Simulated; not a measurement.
The parent structure is CsPbBr3 in the cubic perovskite structure (space group Pm-3m, No. 221; a = 5.872 Å). Axes: x, y, z lie along the cube axes.

Structures relaxed with PBEsol (plane waves to 420 eV, PAW, no spin-orbit coupling).

Base:

Simulated powder pattern, Cu Kα, λ = 1.54184 Å (kinematic, ideal powder, no thermal factors, no anomalous dispersion; the 8 strongest lines at most, above 2 %, up to 2θ = 90°):

| 2θ (°) | I/Imax (%) | hkl |
|---|---|---|
| 15.09 | 37 | (100) |
| 21.40 | 88 | (110) |
| 30.45 | 100 | (200) |
| 37.52 | 43 | (211) |
| 43.60 | 74 | (220) |
| 54.10 | 26 | (222) |
| 71.91 | 34 | (420) |
| 80.06 | 26 | (422) |

One thing is altered: biaxial strain −0.60 %, plane normal [001], relaxed out of plane (Cartesian); in-plane vectors clamped, the third vector and the atoms free.

Problem. How do the reflections move or split?

Solution. 
Simulated powder pattern, Cu Kα, λ = 1.54184 Å (kinematic, ideal powder, no thermal factors, no anomalous dispersion; the 8 strongest lines at most, above 2 %, up to 2θ = 90°):

```json
[
 {"2θ (°)": "15.18", "d (Å)": "5.837", "I/Imax (%)": "37", "hkl": "(100)"},
 {"2θ (°)": "21.45", "d (Å)": "4.143", "I/Imax (%)": "89", "hkl": "(101)"},
 {"2θ (°)": "21.53", "d (Å)": "4.127", "I/Imax (%)": "44", "hkl": "(110)"},
 {"2θ (°)": "30.40", "d (Å)": "2.940", "I/Imax (%)": "51", "hkl": "(002)"},
 {"2θ (°)": "30.63", "d (Å)": "2.918", "I/Imax (%)": "100", "hkl": "(200)"},
 {"2θ (°)": "37.70", "d (Å)": "2.386", "I/Imax (%)": "43", "hkl": "(211)"},
 {"2θ (°)": "43.70", "d (Å)": "2.071", "I/Imax (%)": "75", "hkl": "(202)"},
 {"2θ (°)": "54.31", "d (Å)": "1.689", "I/Imax (%)": "39", "hkl": "(222)"}
]
```

The indices refer to the base's conventional cell; one index is shown for lines that coincide. The space group is now P4/mmm (No. 123).

Stability against distortions was not tested. Many cubic perovskites are stable only at high temperature; tilts and polar distortions were not tested. This is not the structure that CsPbBr3 has at room temperature and ambient pressure.

The program is a quantum-chemistry and plane-wave code.
